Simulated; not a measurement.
## Hypothetical fluorite HfGe2 under a change: Ge → C

The parent structure is HfGe$_{2}$ in the fluorite structure (space group Fm-3m, No. 225; a = 6.357 Å; a hypothetical phase, not in the database extracts checked).

Now apply this change: full substitution Ge → C; the structure is relaxed again.

All numbers come from PBEsol, spin-orbit coupling left out, earlier PAW set. Settings: 15×15×15 k-points, 0.05 eV Fermi–Dirac smearing, for the changed cell.

| quantity | base | changed | shift |
|---|---|---|---|
| volume per atom | 21.40 Å³ | 12.07 Å³ | -9.33 Å³ |
| density | 8.37 g/cm³ | 9.28 g/cm³ | +0.91 g/cm³ |
| lattice parameter a | 6.357 Å | 5.252 Å | -1.1043 Å |
| space group | Fm-3m (No. 225) | Fm-3m (No. 225) | – |
| shortest interatomic distance | 2.753 Å | 2.274 Å | -0.4782 Å |
| band gap | zero | zero | – |

Final structure:

```
CELL_PARAMETERS angstrom
      0.00000     2.62618     2.62618
      2.62618     0.00000     2.62618
      2.62618     2.62618     0.00000
ATOMIC_POSITIONS crystal
  Hf 0.00000 0.00000 0.00000
  C  0.25000 0.25000 0.25000
  C  0.75000 0.75000 0.75000
```

Whether these cells are dynamically stable was not tested. As relaxed here, HfC2 is a hypothetical phase, not in the database extracts checked. All final runs are without spin polarisation. HfGe2 has a high density of states at the Fermi level and may be magnetic at this level.
